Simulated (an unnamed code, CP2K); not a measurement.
A CP2K input for a self-consistent single point of KMg6Cd (Amm2, 8 atoms in the cell) (DFT PBEsol, GPW, DZVP-MOLOPT-SR-GTH basis, GTH-PBE potentials (GTH_POTENTIALS)):

```
&GLOBAL
  PROJECT bulk
  RUN_TYPE ENERGY_FORCE
  PRINT_LEVEL LOW
&END GLOBAL
&FORCE_EVAL
  METHOD Quickstep
  STRESS_TENSOR ANALYTICAL
  &DFT
    BASIS_SET_FILE_NAME BASIS_MOLOPT
    POTENTIAL_FILE_NAME GTH_POTENTIALS
    &QS
      METHOD GPW
      EPS_DEFAULT 1E-11
    &END QS
    &MGRID
      CUTOFF 1000
      REL_CUTOFF 50
      NGRIDS 5
    &END MGRID
    &SCF
      SCF_GUESS ATOMIC
      EPS_SCF 1E-7
      MAX_SCF 100
      ADDED_MOS 14
      &DIAGONALIZATION
        ALGORITHM STANDARD
      &END DIAGONALIZATION
      &MIXING
        METHOD BROYDEN_MIXING
        ALPHA 0.3
        NBUFFER 12
        BETA 1
      &END MIXING
      &SMEAR ON
        METHOD GAUSSIAN
        SIGMA [eV] 0.05
      &END SMEAR
    &END SCF
    &KPOINTS
      SCHEME MACDONALD 4 3 3 0.125 0 0
    &END KPOINTS
    &XC
      &XC_FUNCTIONAL
        &PBE
          PARAMETRIZATION PBESOL
        &END PBE
      &END XC_FUNCTIONAL
    &END XC
    &PRINT
      &MO
        EIGENVALUES T
        OCCUPATION_NUMBERS T
        NDIGITS 8
        FILENAME mo
        &EACH
          QS_SCF 0
        &END EACH
        ADD_LAST NUMERIC
      &END MO
      &MULLIKEN OFF
      &END MULLIKEN
    &END PRINT
  &END DFT
  &SUBSYS
    &CELL
      ABC 5.28674000 6.65374300 6.65374197
      ALPHA_BETA_GAMMA 60.66843254 90.00000000 90.00000000
      PERIODIC XYZ
    &END CELL
    &COORD
      K        0.00000000     8.24358892     4.82377022
      Mg       0.00000000     4.93326483     4.80549793
      Mg       0.00000000     6.60605460     1.94678266
      Mg       0.00000000     3.33805971     1.95327948
      Mg       2.64337000     3.38629512     3.81049888
      Mg       2.64337000     4.98081182     1.08554843
      Mg       2.64337000     1.65480447     0.96831569
      Cd       2.64337000     6.50987567     3.80928073
    &END COORD
    &KIND K
      BASIS_SET DZVP-MOLOPT-SR-GTH
      POTENTIAL GTH-PBE-q9
    &END KIND
    &KIND Mg
      BASIS_SET DZVP-MOLOPT-SR-GTH
      POTENTIAL GTH-PBE-q10
    &END KIND
    &KIND Cd
      BASIS_SET DZVP-MOLOPT-SR-GTH
      POTENTIAL GTH-PBE-q12
    &END KIND
  &END SUBSYS
  &PRINT
    &FORCES ON
    &END FORCES
    &STRESS_TENSOR ON
    &END STRESS_TENSOR
  &END PRINT
&END FORCE_EVAL
```

Write the same calculation as an input for the unnamed code.

This is the input that was run; spellings and numerical settings could be chosen otherwise.

Unnamed-code input:
```yaml
crystal:
  lattice:
    - [5.286740, 0.000000, 0.000000]
    - [0.000000, 3.360427, 5.742806]
    - [0.000000, -3.360427, 5.742806]
  atoms:
    - { symbol: K, position_ang: [0.000000, -0.000000, 9.551205] }
    - { symbol: Mg, position_ang: [0.000000, -1.656086, 6.684856] }
    - { symbol: Mg, position_ang: [0.000000, 1.656086, 6.684856] }
    - { symbol: Mg, position_ang: [0.000000, -0.000000, 3.867550] }
    - { symbol: Mg, position_ang: [2.643370, -1.578594, 4.847158] }
    - { symbol: Mg, position_ang: [2.643370, 1.578594, 4.847158] }
    - { symbol: Mg, position_ang: [2.643370, 0.000000, 1.917293] }
    - { symbol: Cd, position_ang: [2.643370, -0.000000, 7.542487] }
basis:
  ecutwfc: 420.0 eV
kpoints:
  mp_grid: { grid: [4, 3, 3] }
hamiltonian:
  xc: pbesol
  pseudopotentials: { paw: { folder: ./paw }, kind: paw }
scf:
  occupations: { method: gaussian, width: 0.05 eV }
output:
  forces: true
  eigenvalues: true
  stress: true
```

Basis, cutoffs, solver keys and any potentials are the target program's own. This input uses DFT, PBEsol, plane waves, PAW files made with PBE.

The starting cell comes from a database of computed structures (which also holds hypothetical and non-ambient phases and stackings), without a prior relaxation at this level. Its lattice was rescaled by a random factor within 2.5 % of one.
